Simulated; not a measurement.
We consider ZrSiO4 (I4₁/amd, No. 141), described by PBEsol (plane waves, PAW).

Input file:

Input:
```yaml
crystal:
  lattice:
    - [-3.3083390159, 3.3083390159, 2.988740456]
    - [3.3083390159, -3.3083390159, 2.988740456]
    - [3.3083390159, 3.3083390159, -2.988740456]
  atoms:
    - { symbol: Zr, position: [0.0, 0.0, 0.0] }
    - { symbol: Zr, position: [0.75, 0.25, 0.5] }
    - { symbol: Si, position: [0.5, 0.5, 0.0] }
    - { symbol: Si, position: [0.25, 0.75, 0.5] }
    - { symbol: O, position: [0.1345824668, 0.3189736767, 0.81560879] }
    - { symbol: O, position: [0.0689736767, 0.7533648867, 0.68439121] }
    - { symbol: O, position: [0.5033648867, 0.3189736767, 0.18439121] }
    - { symbol: O, position: [0.0689736767, 0.3845824668, 0.31560879] }
    - { symbol: O, position: [0.6154175332, 0.9310263233, 0.68439121] }
    - { symbol: O, position: [0.6810263233, 0.8654175332, 0.18439121] }
    - { symbol: O, position: [0.2466351133, 0.9310263233, 0.31560879] }
    - { symbol: O, position: [0.6810263233, 0.4966351133, 0.81560879] }
basis:
  ecutwfc: 520
  ecutrho_ratio: 4
  xc_grid: 2
kpoints:
  mp_grid: { grid: [8, 8, 8] }
  band_path:
    path:
      - [0.0, 0.0, 0.0]
      - [0.0, 0.0, 0.083333]
      - [0.0, 0.0, 0.166667]
      - [0.0, 0.0, 0.25]
      - [0.0, 0.0, 0.333333]
      - [0.0, 0.0, 0.416667]
      - [0.0, 0.0, 0.5]
      - [-0.083333, 0.083333, 0.5]
      - [-0.166667, 0.166667, 0.5]
      - [-0.25, 0.25, 0.5]
      - [-0.333333, 0.333333, 0.5]
      - [-0.416667, 0.416667, 0.5]
      - [-0.5, 0.5, 0.5]
      - [-0.444444, 0.444444, 0.444444]
      - [-0.388889, 0.388889, 0.388889]
      - [-0.333333, 0.333333, 0.333333]
      - [-0.277778, 0.277778, 0.277778]
      - [-0.222222, 0.222222, 0.222222]
      - [-0.166667, 0.166667, 0.166667]
      - [-0.111111, 0.111111, 0.111111]
      - [-0.055556, 0.055556, 0.055556]
      - [0.050448, 0.050448, -0.050448]
      - [0.100896, 0.100896, -0.100896]
      - [0.151344, 0.151344, -0.151344]
      - [0.201792, 0.201792, -0.201792]
      - [0.25224, 0.25224, -0.25224]
      - [0.302687, 0.302687, -0.302687]
      - [0.353135, 0.353135, -0.353135]
      - [0.403583, 0.403583, -0.403583]
      - [0.454031, 0.454031, -0.454031]
      - [-0.454031, 0.545969, 0.454031]
      - [0.0625, 0.0625, 0.4375]
      - [0.125, 0.125, 0.375]
      - [0.1875, 0.1875, 0.3125]
      - [0.25, 0.25, 0.25]
      - [0.1875, 0.3125, 0.1875]
      - [0.125, 0.375, 0.125]
      - [0.0625, 0.4375, 0.0625]
      - [0.0, 0.5, 0.0]
      - [0.0, 0.416667, 0.0]
      - [0.0, 0.333333, 0.0]
      - [0.0, 0.25, 0.0]
      - [0.0, 0.166667, 0.0]
      - [0.0, 0.083333, 0.0]
    npoints: 1
hamiltonian:
  xc: pbesol
  dispersion: none
  pseudopotentials: { paw: { folder: ./paw }, kind: paw }
scf:
  occupations: { method: fermi_dirac, width: 0.01 }
  convergence: { dr2_threshold: 0.0000000012 }
output:
  forces: true
  stress: true
  eigenvalues: true
  write_bands: true
```

Output (set-up and result lines):

```
Crystal: 12 atoms, lattice volume = 130.848 Å³
Basis set: ecut = 520 eV, 3555 PW (Γ), exchange–correlation on 90×90×90 points (8 copies of the dense FFT grid, shifted against one another)
Bands: 52, of which v1, the nominal top of the filled ones, is band 40 counted from 1 (39 counted from 0)
Symmetry: 16 space group operations
Space group: I41/amd (ITA 141), of the structure as read, at distance tolerance 5.1e-5 Å
k-points: 59 of 512
Initial density: superposition of atomic densities (chi_scale 0.1, normalization cell, long waves kept (reshape's long-wave potential 0.02 eV rms))
Functional: x = pbesol(κ = 0.804, μ = 0.12345679012345678), c = pbesol(β = 0.046)
SCF iter   1: F=—  HF=-14008.066668 eV  |F-HF|=—  |Δ(HF+E_count)|=         —  Δρ=7.97e-2  dr2=1.04e1
SCF iter   2: F=—  HF=-14005.768388 eV  |F-HF|=—  |Δ(HF+E_count)|=    2.30e0  Δρ=3.76e-2  dr2=2.06e0
  ...
SCF iter   8: F=—  HF=-14005.336515 eV  |F-HF|=—  |Δ(HF+E_count)|=   9.17e-8  Δρ=1.72e-6  dr2=3.63e-9
SCF iter   9: F=-14005.336515 eV  HF=-14005.336515 eV  |F-HF|=8.37e-11  |Δ(HF+E_count)|=   3.34e-9  Δρ=3.03e-7  dr2=1.14e-10
SCF 1 converged in 9 iterations: F = -14005.336515 eV  dr2 = 1.14e-10
SCF converged after 9 iterations
Free energy (F): -14005.336515 eV
Internal energy: -14005.336515 eV  (E = F + TS)
E sigma→0 (E₀):  -14005.336515 eV
Fermi energy:    10.244756 eV
--- Forces (eV/Å), atoms counted from 1 ---
  atom   1  Zr     0.00000000    -0.00000000     0.00000000
  atom   2  Zr     0.00000000     0.00000000    -0.00000000
  atom   3  Si     0.00000000    -0.00000000    -0.00000000
  atom   4  Si    -0.00000000     0.00000000     0.00000000
  atom   5  O     -0.00000000     0.00006910    -0.00003211
  atom   6  O     -0.00006910    -0.00000000    -0.00003211
  atom   7  O      0.00000000    -0.00006910    -0.00003211
  atom   8  O      0.00006910    -0.00000000    -0.00003211
  atom   9  O      0.00000000    -0.00006910     0.00003211
  atom  10  O     -0.00006910     0.00000000     0.00003211
  atom  11  O      0.00000000     0.00006910     0.00003211
  atom  12  O      0.00006910    -0.00000000     0.00003211
--- Stress (GPa, compression-positive) ---
       -0.002009       0.000000       0.000000
        0.000000      -0.002009      -0.000000
        0.000000       0.000000       0.004153
  P = ⅓ Tr σ = 0.0000 GPa (0.000 kbar)
```

The PAW data were made under PBE.
